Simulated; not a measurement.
Consider the following.

End structure of the (221) surface of germanium, Cl on a one-bond Ge at depth 0.0 Å, H on the other 7 dangling bonds (bottom of the slab: built like the top, H on every dangling bond, free):

```
CELL_PARAMETERS angstrom
      8.14587     0.00000     0.00000
      0.00000    12.21881     0.00000
      0.00000     0.00000    29.00000
ATOMIC_POSITIONS crystal
  Ge 0.50000 0.61129 0.33397
  Ge 0.00000 0.61131 0.33396
  Ge 0.25001 0.71890 0.34989
  Ge 0.74999 0.71890 0.34989
  Ge 0.75001 0.33448 0.36717
  Ge 0.24999 0.33448 0.36717
  Ge 0.50000 0.44445 0.38217
  Ge 0.00000 0.44449 0.38217
  Ge 0.00000 0.05693 0.40019
  Ge 0.50000 0.05694 0.40015
  Ge 0.74995 0.16690 0.41529
  Ge 0.25005 0.16690 0.41529
  Ge 0.25006 0.77760 0.43151
  Ge 0.74994 0.77760 0.43151
  Ge 0.00000 0.88849 0.44795
  Ge 0.50000 0.88863 0.44800
  Ge 0.50000 0.50000 0.46439
  Ge 0.00000 0.50000 0.46439
  Ge 0.25000 0.61111 0.48094
  Ge 0.75000 0.61111 0.48094
  Ge 0.75000 0.22222 0.49749
  Ge 0.25000 0.22222 0.49749
  Ge 0.50000 0.33333 0.51404
  Ge 0.00000 0.33333 0.51404
  Ge 0.00000 0.94428 0.53024
  Ge 0.50000 0.94440 0.53035
  Ge 0.75004 0.05543 0.54674
  Ge 0.24996 0.05543 0.54674
  Ge 0.24996 0.66634 0.56314
  Ge 0.75004 0.66634 0.56314
  Ge 0.00000 0.77630 0.57825
  Ge 0.50000 0.77623 0.57830
  Ge 0.50000 0.39068 0.59618
  Ge 0.00000 0.38865 0.59631
  Ge 0.24912 0.49929 0.61156
  Ge 0.75088 0.49929 0.61156
  Ge 0.75297 0.11317 0.62865
  Ge 0.24703 0.11317 0.62865
  Ge 0.50000 0.22023 0.64271
  Ge 0.00000 0.22281 0.64509
  H  0.50000 0.57624 0.28233
  H  0.00000 0.57629 0.28232
  H  0.25008 0.82262 0.31870
  H  0.74992 0.82262 0.31870
  H  0.74996 0.29977 0.31544
  H  0.25004 0.29977 0.31544
  H  0.00000 0.02338 0.34833
  H  0.50000 0.02337 0.34830
  H  0.00000 0.81013 0.63005
  H  0.50000 0.81016 0.63008
  H  0.24921 0.53426 0.66314
  H  0.75079 0.53426 0.66314
  H  0.75043 0.00977 0.65992
  H  0.24957 0.00977 0.65992
  Cl 0.50000 0.26987 0.71636
  H  0.00000 0.25708 0.69662
```

Set-up: 56 atoms, 12.8 Å thick at the start with caps and adatoms (thin: gaps and levels are the slab's own); mesh 4x3x1; 0.025 eV smearing; dipole correction on; 8 atoms held, the rest relaxed; start symmetry kept, larger cells not searched; no spin, no spin-orbit, no U. In PBE it is, or lies within 0.01 eV a 1x1 cell of, the lowest of the 4 structures of its composition computed so far; larger cells were not tried.

Question: What is the computed highest filled level below the top vacuum level (unnamed code with PBE)?

Answer: 4.94 eV

Question: Give the gap of the slab on its k-mesh at the level PBE.

Answer: 0.64 eV
